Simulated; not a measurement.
**Effective masses and thermopower of Si under load (space group R-3m)**

Given:

```xyz
2
Lattice="-0.0221 2.7050 2.7050 2.7050 -0.0221 2.7050 2.7050 2.7050 -0.0221" Properties=species:S:1:pos:R:3 pbc="T T T"
Si     1.3499     1.3499     1.3499
Si    -0.0029    -0.0029    -0.0029
```

Method: r2SCAN with spin-orbit coupling, rigid bands (plane waves, PAW). Condition of this run: uniaxial stress along [111] of 2 GPa (compression positive) (the target of the relaxation). How the cell was made: cell and atoms relaxed with r2SCAN, then loaded as said.

```
Property                                                                                                                                                        Value
---------------------------------------------------------------------------------------------------------------------------------------  ----------------------------
band gap                                                                                                                                                      0.67 eV
electron conductivity mass (300 K, dilute)                                                                                                                    0.29 mₑ
hole conductivity mass (300 K, dilute)                                                                                                                        0.29 mₑ
effective density of states N_c (300 K)                                                                                                                   3.2e19 cm⁻³
effective density of states N_v (300 K)                                                                                                                   7.5e18 cm⁻³
density-of-states mass, electrons                                                                                                                             1.17 mₑ
density-of-states mass, holes                                                                                                                                 0.45 mₑ
Seebeck coefficient, n-type 1e19 cm⁻³, 300 K                                                                                                                -315 μV/K
best n-type power factor at 300 K for τ = 10 fs (cube axis; densities from 1e16 to 1e21 cm⁻³ tried, whether or not they can be reached)  18.2 μW/(cm·K²) at 1e20 cm⁻³
Seebeck coefficient, p-type 1e19 cm⁻³, 300 K                                                                                                                 251 μV/K
best p-type power factor at 300 K for τ = 10 fs (cube axis; densities from 1e16 to 1e21 cm⁻³ tried, whether or not they can be reached)  14.0 μW/(cm·K²) at 3e20 cm⁻³
```

Rigid bands; masses and Seebeck coefficients take one relaxation time τ for all states and one kind of carrier; polarons and phonon drag are left out. Conductivity masses, Seebeck coefficients and power factors are those along a cube axis (all three are alike); under this load the conductivity along [111] differs from that across it, most strongly for holes.
